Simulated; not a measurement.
ZnCu2SnS4, pressure series

The reference is ZnCu₂SnS₄ (space group I-4, No. 82; a = 5.4685 Å, c = 10.9351 Å).

Cell and atoms are relaxed at each pressure.

Levels (PAW, earlier PAW set): PBE (420 eV, no SOC); r2SCAN (500 eV, no spin-orbit coupling).

The base cell above is that of PBE; each level relaxes its own structures.

```json
[
 {"case": "pressure 0.3 GPa", "lattice parameter a, PBE": "5.460 Å", "lattice parameter a, r2SCAN": "5.407 Å"},
 {"case": "pressure 0.7 GPa", "lattice parameter a, PBE": "5.450 Å", "lattice parameter a, r2SCAN": "5.398 Å"},
 {"case": "pressure 1.5 GPa", "lattice parameter a, PBE": "5.430 Å", "lattice parameter a, r2SCAN": "5.380 Å"},
 {"case": "pressure 3 GPa", "lattice parameter a, PBE": "5.395 Å", "lattice parameter a, r2SCAN": "5.349 Å"},
 {"case": "pressure 5 GPa", "lattice parameter a, PBE": "5.353 Å", "lattice parameter a, r2SCAN": "5.311 Å"},
 {"case": "pressure 7.5 GPa", "lattice parameter a, PBE": "5.307 Å", "lattice parameter a, r2SCAN": "5.269 Å"}
]
```

PBE lies above r2SCAN in every row, by 0.038 Å to 0.053 Å. They put the cases in the same order.

Load acts through the strain it causes; cell and atoms are relaxed under it. Stability against distortions was not tested. Competing high-pressure phases were not computed. All final runs are without spin polarisation.
